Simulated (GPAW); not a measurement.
GPAW run on the (001) slab of Na (cut from a parent of space group no. 229; 6 atoms in the cell): self-consistent single point

Level of theory: PBE, GPAW PAW datasets PBE (gpaw-data 1.0.1) (plane waves; GPAW 25.7.0).

Input as run:

```python
from ase import Atoms
from ase.units import GPa
from gpaw import GPAW

atoms = Atoms(['Na', 'Na', 'Na', 'Na', 'Na', 'Na'],
              cell=[[4.148716, 0.000000, 0.000000],
                    [0.000000, 4.148716, 0.000000],
                    [0.000000, 0.000000, 26.520100]],
              positions=[[0.000000, 0.000000, 10.103999],
                         [2.074358, 2.074358, 8.000000],
                         [0.000000, 0.000000, 14.312102],
                         [2.074358, 2.074358, 12.208104],
                         [0.000000, 0.000000, 18.520100],
                         [2.074358, 2.074358, 16.416101]],
              pbc=True)

calc = GPAW(mode={'name': 'pw', 'ecut': 850},
            xc='PBE',
            kpts=(5, 5, 1),
            occupations={'name': 'methfessel-paxton', 'width': 0.272, 'order': 0},
            nbands=-10,
            symmetry={'symmorphic': False, 'tolerance': 0.0005},
            maxiter=100,
            txt='-')

atoms.calc = calc

energy = atoms.get_potential_energy()
print('Energy (eV):', round(energy, 6))
forces = atoms.get_forces()
print('Forces (eV/Ang):')
print(forces.round(5))
stress = atoms.get_stress()
print('Stress (GPa, Voigt):', (stress / GPa).round(4))
```

Log, with long lists cut:

```
Input parameters:
  kpts: [5 5 1]
  maxiter: 100
  mode: {ecut: 850,
         name: pw}
  nbands: -10
  occupations: {name: methfessel-paxton,
                order: 0,
                width: 0.272}
  symmetry: {symmorphic: False,
             tolerance: 0.0005}
  xc: PBE

species:
  Na:
    name: Sodium
    Z: 11.0
    valence: 7
    core: 4
    charge: 0.0
    file: Na.PBE.gz

    # Using partial waves for Na as LCAO basis

Reference energy: -26511.662986  # eV

Spin-paired calculation

Convergence criteria:
 Maximum [total energy] change in last 3 cyles: 0.0005 eV / valence electron
 Maximum integral of absolute [dens]ity change: 0.0001 electrons / valence electron
 Maximum integral of absolute [eigenst]ate change: 4e-08 eV^2 / valence electron
 Maximum number of scf [iter]ations: 100

Symmetries present (total): 16
Symmetries with fractional translations: 8
25 k-points: 5 x 5 x 1 Monkhorst-Pack grid
6 k-points in the irreducible part of the Brillouin zone
       k-points in crystal coordinates                weights
   0:     0.00000000    0.00000000    0.00000000          1/25
   1:     0.20000000    0.00000000    0.00000000          4/25
   2:     0.20000000    0.20000000    0.00000000          4/25
   3:     0.40000000    0.00000000    0.00000000          4/25
   4:     0.40000000    0.20000000    0.00000000          8/25
   5:     0.40000000    0.40000000    0.00000000          4/25

Wave functions: Plane wave expansion
  Cutoff energy: 850.000 eV
  Number of coefficients (min, max): 25571, 25706
  Pulay-stress correction: 0.000000 eV/Ang^3 (de/decut=0.000000)

Occupation numbers: Methfessel-Paxton:
  width: 0.2720  # eV
  order: 0

Eigensolver

Densities:
  Coarse grid: 28*28*180 grid
  Fine grid: 56*56*360 grid
  Total Charge: 0.000000

Density mixing:
  Method: separate
  Backend: pulay
  Linear mixing parameter: 0.05
  old densities: 5
  Damping of long wavelength oscillations: 50

Hamiltonian:
  XC and Coulomb potentials evaluated on a 56*56*360 grid
  External potential:
    NoExternalPotential

XC parameters: PBE with 2 nearest neighbor stencil

Number of atoms: 6
Number of atomic orbitals: 42
Number of bands in calculation: 31
Number of valence electrons: 42
Bands to converge: occupied

Density initialized from atomic densities
  31 bands from LCAO basis set

Atomic positions and initial magnetic moments

Positions:
   0 Na     0.000000    0.000000   10.103999    ( 0.0000,  0.0000,  0.0000)
   1 Na     2.074358    2.074358    8.000000    ( 0.0000,  0.0000,  0.0000)
   2 Na     0.000000    0.000000   14.312102    ( 0.0000,  0.0000,  0.0000)
   3 Na     2.074358    2.074358   12.208104    ( 0.0000,  0.0000,  0.0000)
   4 Na     0.000000    0.000000   18.520100    ( 0.0000,  0.0000,  0.0000)
   5 Na     2.074358    2.074358   16.416101    ( 0.0000,  0.0000,  0.0000)

Unit cell:
           periodic     x           y           z      points  spacing
  1. axis:    yes    4.148716    0.000000    0.000000    28     0.1482
  2. axis:    yes    0.000000    4.148716    0.000000    28     0.1482
  3. axis:    yes    0.000000    0.000000   26.520100   180     0.1473

  Lengths:   4.148716   4.148716  26.520100
  Angles:   90.000000  90.000000  90.000000

Effective grid spacing dv^(1/3) = 0.1479

     iter     time        total  log10-change:
                         energy   eigst   dens
iter:   1 --:--:--    -7.474787
iter:   2 --:--:--    -7.450183   -1.33  -1.54
iter:   3 --:--:--    -7.433928   -2.06  -1.61
iter:   4 --:--:--    -7.419470   -2.36  -1.70
iter:   5 --:--:--    -7.431808c  -2.69  -2.02
iter:   6 --:--:--    -7.419907c  -3.22  -2.17
iter:   7 --:--:--    -7.417371c  -3.79  -2.70
iter:   8 --:--:--    -7.416168c  -4.02  -2.83
iter:   9 --:--:--    -7.416297c  -4.57  -3.11
iter:  10 --:--:--    -7.416302c  -5.21  -3.80
iter:  11 --:--:--    -7.416312c  -5.63  -3.82
iter:  12 --:--:--    -7.416333c  -5.88  -3.89
iter:  13 --:--:--    -7.416325c  -6.38  -3.94
iter:  14 --:--:--    -7.416303c  -6.74  -3.97
iter:  15 --:--:--    -7.416318c  -6.75  -4.03c
iter:  16 --:--:--    -7.416311c  -7.23  -4.40c
iter:  17 --:--:--    -7.416311c  -7.70c -4.52c

Converged after 17 iterations.

Dipole moment: (-0.000000, -0.000000, 0.000184) |e|*Ang

Energy contributions relative to reference atoms: (reference = -26511.662986)

Kinetic:         +7.298916
Potential:       -6.339607
External:        +0.000000
XC:              -8.115285
Entropy (-ST):   -0.140787
Local:           -0.189941
SIC:             +0.000000
--------------------------
Free energy:     -7.486704
Extrapolated:    -7.416311

Showing only first 2 kpts
 Kpt  Band  Eigenvalues  Occupancy
  0    19     -3.86347    2.00000
  0    20     -2.99691    2.00000
  0    21     -1.94540    1.99989
  0    22     -0.83442    0.05647

  1    19     -3.50678    2.00000
  1    20     -2.64468    2.00000
  1    21     -1.59882    1.96126
  1    22     -0.49755    0.00025

Fermi level: -1.20127

No gap
No difference between direct/indirect transitions
Energy (eV): -7.416311

Forces in eV/Ang:
  0 Na    0.00000    0.00000   -0.00004
  1 Na    0.00000    0.00000   -0.06972
  2 Na    0.00000    0.00000   -0.03550
  3 Na    0.00000    0.00000    0.03550
  4 Na    0.00000    0.00000    0.06972
  5 Na    0.00000    0.00000    0.00004

Stress tensor:
     0.001120     0.000000     0.000000
     0.000000     0.001120     0.000000
     0.000000     0.000000    -0.001440
Stress (GPa, Voigt): [ 0.1795  0.1795 -0.2308  0.      0.      0.    ]
```

The run converged in 17 iterations. GPAW prints stress with tension positive.

The starting cell comes from a database of computed structures (which also holds hypothetical and non-ambient phases and stackings), without a prior relaxation at this level. The slab is cut from that crystal, and its faces are unrelaxed. Its lattice was rescaled in the plane by a random factor within 2.5 % of one.

Cost on one core of a shared machine: roughly 2 min.
